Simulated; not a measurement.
**Rb2LiRhF6, element substitutions**

Base system: Rb$_{2}$LiRhF$_{6}$ (space group Fm-3m, No. 225; a = 8.202 Å; a cell from a computed database, its experimental status unchecked).

Each row replaces one element on all its sites; cell and atoms are relaxed within the Fm-3m symmetry.

Level of theory: PBEsol, scalar-relativistic without spin-orbit coupling.

| change | band gap | largest site moment | lattice parameter a |
|---|---|---|---|
| base | 1.86 eV | zero (run without spin polarisation) | 8.202 Å |
| Li → B | 0.91 eV | 1.60 μB | 8.072 Å |
| Rb → Y | zero | 1.45 μB | 7.976 Å |
| Rb → H | zero | 0.71 μB | 7.756 Å |

Other magnetic orders, which the real material may have, were not ruled out. Whether these cells are dynamically stable was not tested. As relaxed here, Rb2RhBF6 and LiY2RhF6 are hypothetical phases, not in the database extracts checked. The LiH2RhF6 cell is hypothetical too: symmetry holds each H 2.74 Å from twelve F neighbours, far longer than an H–F bond, so its row does not describe a realistic compound. For Rb → H, each H carries a moment of −0.66 μB, opposite to the 0.71 μB on Rh, and the cell's total moment is zero; another magnetic solution may exist. No Hubbard U is applied, and correlation can decide whether such a compound is a metal.
